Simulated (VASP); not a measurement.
**InP: energy against the displacement of an atom**

InP (zinc blende, F-43m, 24.741 Å³/atom and stress up to 0.01 GPa in the relaxed cell, cube axes along x, y and z) under a displacement u of the P atom at (1.457, 1.457, 1.457) Å, one of 2 in the cell, and of all its periodic images, along (0, 0, 1). LDA in VASP (plane waves, PAW), 480 eV, 10×10×10 Γ-centred mesh, Gaussian smearing 0.05 eV; the cell and the other atoms are held.

Here q stands for square of the displacement and y for E less E0.

```csv
square of the displacement (Å²),E less E0 (meV/cell)
0.0000,0.0
0.0004,1.6
0.0016,6.6
0.0049,20.1
0.0324,?
```

Fit y of the 4 rows that show it with a straight line. Means: q 0.0017250, y 7.08. About the means, the sum of products is 0.060873 and the sum of squares of q is 1.4827e-5; the slope is their ratio. Least squares gives y = -0.01 + 4105·q. Residuals (row less fit): 0.01, -0.03, 0.04, 0.00; standard error 0.04 (degrees of freedom: 2). By symmetry the energy is the same for u and −u. Twice the slope is the force constant of this zone-centre displacement, 8.21 ± 0.02 eV/Å².

### Question
What does the fit predict for y at q = 0.0324, and how far is the calculated value from it?

### Answer
y = -0.01 + 4105 × 0.0324 = 132.99 meV/cell. The calculation gives 131.6 meV/cell, 1.39 meV/cell below the prediction (1.1 % of the range of y in the table). The row lies outside the fitted rows, so this is an extrapolation. The scatter of the fitted rows lies at the last printed digit.

A polynomial of degree 2 through the 6 other runs of the series gives 131.6 there, so most of the miss is curvature that the fit leaves out. Rows are the converged runs of the series near zero and its far end, less any whose ions stayed unrelaxed beside relaxed ones; series whose fitted rows scatter by over a few per cent of the range, as at a crossing or softening among them, aren't shown in this form. Most that stay on the fit to the last digits aren't either.
